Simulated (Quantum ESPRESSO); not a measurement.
Quantum ESPRESSO run on SrGe₂Ir₂ (P1, 5 atoms in the cell): self-consistent single point.

Method of the run: PBEsol, PSlibrary PAW (PBE) pseudopotentials (plane waves; Quantum ESPRESSO 7.5).

The change in words: atoms moved at random. Reference geometry:
```
CELL_PARAMETERS angstrom
     -2.10214     2.10214     5.40077
      2.10214    -2.10214     5.40077
      2.10214     2.10214    -5.40077
ATOMIC_POSITIONS crystal
  Sr 0.00000 0.00000 0.00000
  Ge 0.36871 0.36871 0.00000
  Ge 0.63129 0.63129 0.00000
  Ir 0.25000 0.75000 0.50000
  Ir 0.75000 0.25000 0.50000
```

Reference input (self-consistent single point, DFT, PBEsol, plane waves, PSlibrary PAW (PBE) pseudopotentials): ecutwfc = 45 Ry; ecutrho = 450 Ry; occupations = smearing; smearing = gaussian; degauss = 0.0099958 Ry; input_dft = pbesol; K_POINTS = automatic 7 7 7 0 0 0; conv_thr = 1e-09 Ry; mixing_beta = 0.3. This run's input differs from it in these lines:

```diff
@@ -29,7 +29,7 @@
 ATOMIC_POSITIONS alat
-Sr    0.0000000000    0.0000000000    0.0000000000
-Ge    0.0000000000    0.0000000000    0.6460156349
-Ge    0.0000000000    0.0000000000    1.1060812295
-Ir    0.3409832433    0.0000000000    0.4380242161
-Ir    0.0000000000    0.3409832433    0.4380242161
+Sr    0.0005704650    0.0054683483   -0.0028883317
+Ge   -0.0010921693    0.0017945948    0.6510888313
+Ge   -0.0004848782   -0.0069840188    1.1028065605
+Ir    0.3411503251   -0.0030743049    0.4478096771
+Ir    0.0008395008    0.3437786239    0.4293285594
 K_POINTS automatic
```

The program printed (abridged):

```
     Self-consistent Calculation

     iteration #  1     ecut=    45.00 Ry     beta= 0.30

     Threshold (ethr) on eigenvalues was too large:
     Diagonalizing with lowered threshold

     total energy              =   -2002.01089939 Ry
     estimated scf accuracy    <       0.14149191 Ry

     iteration #  2     ecut=    45.00 Ry     beta= 0.30

     total energy              =   -2002.03913412 Ry
     estimated scf accuracy    <       0.03818663 Ry

     iteration #  3     ecut=    45.00 Ry     beta= 0.30

     total energy              =   -2002.04053030 Ry
     estimated scf accuracy    <       0.00990673 Ry

   [... 8 blocks of this kind left out ...]

     iteration # 12     ecut=    45.00 Ry     beta= 0.30

     total energy              =   -2002.04294173 Ry
     estimated scf accuracy    <       0.00000005 Ry

     iteration # 13     ecut=    45.00 Ry     beta= 0.30
     End of self-consistent calculation

     Number of k-points >= 100: set verbosity='high' to print the bands.

     the Fermi energy is    11.5898 ev

!    total energy              =   -2002.04294173 Ry
     estimated scf accuracy    <          4.1E-10 Ry
     smearing contrib. (-TS)   =      -0.00105398 Ry
     internal energy E=F+TS    =   -2002.04188775 Ry

     convergence has been achieved in  13 iterations

     Forces acting on atoms (cartesian axes, Ry/au):

     atom    1 type  1   force =    -0.00116948   -0.00759098    0.00363479
     atom    2 type  2   force =     0.00409004    0.00272363   -0.00281281
     atom    3 type  2   force =     0.00390559    0.01252902   -0.00004466
     atom    4 type  3   force =    -0.00248284    0.00091394   -0.02064860
     atom    5 type  3   force =    -0.00434331   -0.00857562    0.01987128

     Total force =     0.034600     Total SCF correction =     0.000011

          total   stress  (Ry/bohr**3)                   (kbar)     P=      -21.59
  -0.00004858   0.00000048  -0.00000186           -7.15        0.07       -0.27
   0.00000048  -0.00021597  -0.00000641            0.07      -31.77       -0.94
  -0.00000186  -0.00000641  -0.00017575           -0.27       -0.94      -25.85

   JOB DONE.
```

The run converged in 13 iterations. Against the reference run the free energy goes up by 7.3 meV/atom, the pressure goes from -1.22 to -2.16 GPa and the largest force goes from 0.347 to 0.568 eV/Å.

The starting cell comes from a database of computed structures (which also holds hypothetical and non-ambient phases and stackings), without a prior relaxation at this level. For this run, on top of that: atoms moved at random. Spin polarisation is off.

Cost on one core of a shared machine: roughly 4 min.
